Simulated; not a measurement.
# What V → Ga does to V2O3

Base system: V$_{2}$O$_{3}$ in the corundum structure (space group R-3c, No. 167; a = 4.9754 Å, c = 14.0128 Å (hexagonal axes); ferromagnetic).

Modification: full substitution V → Ga, then cell and atoms are relaxed.

Level of theory: r2SCAN, scalar-relativistic without spin-orbit coupling, earlier PAW set. Settings: 8×8×8 k-points, 0.05 eV Fermi–Dirac smearing, for the changed cell.

```csv
quantity,base,changed,shift
volume per atom,10.01 Å³,9.64 Å³,-0.37 Å³
density,4.97 g/cm³,6.46 g/cm³,+1.49 g/cm³
lattice parameter a,4.975 Å,4.985 Å,+0.0092 Å
c/a ratio,2.816,2.697,-0.1199
space group,R-3c (No. 167),R-3c (No. 167),–
shortest interatomic distance,1.970 Å,1.925 Å,-0.045 Å
band gap,zero,3.57 eV,–
gap character,absent,"indirect, Γ–S₀ (50 % along) → Γ",–
electron mass (principal values),–,0.25 mₑ (at Γ),–
```

Final structure:

```
Ga2O3
1.0
    2.49229     1.43892     4.48035
   -2.49229     1.43892     4.48035
    0.00000    -2.87785     4.48035
Ga O
4 6
Direct
  0.85541   0.85541   0.85541
  0.64459   0.64459   0.64459
  0.14459   0.14459   0.14459
  0.35541   0.35541   0.35541
  0.05360   0.44640   0.75000
  0.75000   0.05360   0.44640
  0.44640   0.75000   0.05360
  0.94640   0.55360   0.25000
  0.25000   0.94640   0.55360
  0.55360   0.25000   0.94640
```

Cost of the whole job for the changed cell (relaxation, final SCF and bands): about 4 core-minutes (a rough figure).

Other magnetic orders, which the real material may have, were not ruled out. Effective masses come from finite differences of ±0.01 Å⁻¹. Whether these cells are dynamically stable was not tested. No Hubbard U is applied, and correlation can decide whether such a compound is a metal.
